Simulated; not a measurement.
A 80-atom cell of Al on the In site in bixbyite In2O3, charge 0, off equilibrium (a step of a relaxation). All values below come from PBE, PAW (plane waves to 420 eV). 2×2×2 Γ-centred k-points, no spin polarisation. The relaxation began from host sites, with small random moves.

```
80
Lattice="10.290 0.000 0.000 0.000 10.290 0.000 0.000 0.000 10.290" Properties=species:S:1:pos:R:3 pbc="T T T"
In    -0.021     2.521     4.818
In    -0.017     2.515     9.942
In     0.005     7.724     0.346
In    -0.002     7.721     5.485
In     0.344     0.001     7.725
In     0.353     5.092     2.600
In     2.601     0.353     5.197
Al     2.558     2.534     2.616
In     2.578     2.570     7.711
In     2.556     4.751    -0.035
In     2.583     5.434     5.143
In     2.572     7.711     2.566
In     2.574     7.726     7.715
In     2.627     9.950     0.024
In     4.745     0.026     2.587
In     4.799     5.149     7.725
In     5.140     2.620     0.384
In     5.157     2.520     5.466
In     5.145     7.726     4.800
In     5.152     7.719     9.946
In     5.489    -0.007     7.721
In     5.472     5.151     2.517
In     7.709     0.350     0.004
In     7.710     2.570     2.576
In     7.716     2.568     7.709
In     7.713     4.801     5.138
In     7.719     5.502     0.000
In     7.711     7.712     2.568
In     7.721     7.712     7.723
In     7.714     9.948     5.149
In     9.954     0.058     2.564
In     9.937     5.148     7.725
O      1.144     1.591     6.355
O      1.116     3.584     1.161
O      1.143     6.739     3.936
O      1.141     8.705     9.077
O      1.240     1.187     3.551
O      1.215     4.013     8.693
O      1.216     6.275     6.730
O      1.217     9.160     1.589
O      1.586     1.205     9.162
O      1.610     3.957     4.062
O      1.593     6.349     1.141
O      1.581     9.077     6.281
O      3.578     1.155     1.137
O      3.556     3.938     6.271
O      3.554     6.363     9.152
O      3.550     9.079     4.002
O      3.943     1.130     6.737
O      3.973     3.984     1.552
O      3.943     6.276     3.556
O      3.943     9.157     8.698
O      4.048     1.561     3.899
O      4.012     3.553     9.088
O      4.013     6.727     6.359
O      4.014     8.693     1.213
O      6.280     1.581     9.082
O      6.273     3.557     3.929
O      6.278     6.727     1.205
O      6.282     8.698     6.363
O      6.360     1.133     1.583
O      6.351     4.003     6.730
O      6.361     6.274     8.703
O      6.350     9.152     3.562
O      6.741     1.212     6.274
O      6.742     3.932     1.131
O      6.742     6.354     4.015
O      6.728     9.075     9.159
O      8.691     1.213     4.010
O      8.706     3.935     9.161
O      8.696     6.350     6.273
O      8.700     9.089     1.133
O      9.079     1.142     8.705
O      9.086     4.007     3.561
O      9.072     6.280     1.594
O      9.084     9.161     6.731
O      9.161     1.588     1.216
O      9.156     3.546     6.353
O      9.156     6.744     9.080
O      9.151     8.703     3.928
```

Which atoms (counted from 1) feel the largest forces, and how much energy is released by the end of this relaxation?


```json
[
 {"atom": "O42", "Fx": "0.30", "Fy": "-1.88", "Fz": "-1.66", "size (eV/Å)": "2.53"},
 {"atom": "O45", "Fx": "-0.81", "Fy": "1.78", "Fz": "1.10", "size (eV/Å)": "2.24"},
 {"atom": "O50", "Fx": "-1.58", "Fy": "-0.81", "Fz": "1.07", "size (eV/Å)": "2.07"},
 {"atom": "O34", "Fx": "1.03", "Fy": "-1.09", "Fz": "1.39", "size (eV/Å)": "2.04"},
 {"atom": "O53", "Fx": "-1.52", "Fy": "1.21", "Fz": "-0.50", "size (eV/Å)": "2.01"},
 {"atom": "O37", "Fx": "1.14", "Fy": "1.02", "Fz": "-0.87", "size (eV/Å)": "1.76"}
]
```
Relaxation lowers the energy by 1.81 eV.
